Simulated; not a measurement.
**HfO2: carrier doping**

Consider HfO2 (space group P4_2/nmc, No. 137; a = 3.6048 Å, c = 5.2650 Å).

Carriers are added at fixed cell with a uniform background; the Fermi–Dirac width is that of 300 K.

Level of theory: PBE/PAW, no spin-orbit coupling, earlier PAW set.

Before the change:

- Gap between the host's bands = 4.67 eV

Task: The aim is a gap between the host's bands between 3.39 eV and 3.71 eV. Which of these changes reaches it?
A. holes 3.0×10^21 cm⁻³
B. electrons 2.0×10^22 cm⁻³
C. holes 7.0×10^21 cm⁻³

Result: B, electrons 2.0×10^22 cm⁻³. It gives 3.51 eV; holes 3.0×10^21 cm⁻³ gives 4.74 eV; holes 7.0×10^21 cm⁻³ gives 4.77 eV. Changes not listed may reach it too

Carriers are added with a uniform compensating background; total energy and stress of such cells depend on the potential's zero and are not compared; many-body gap narrowing is missing at this level. With Hf present, leaving out spin-orbit coupling can change the band edges. No phonon test of stability was made. This is not the structure that HfO2 has at room temperature and ambient pressure.
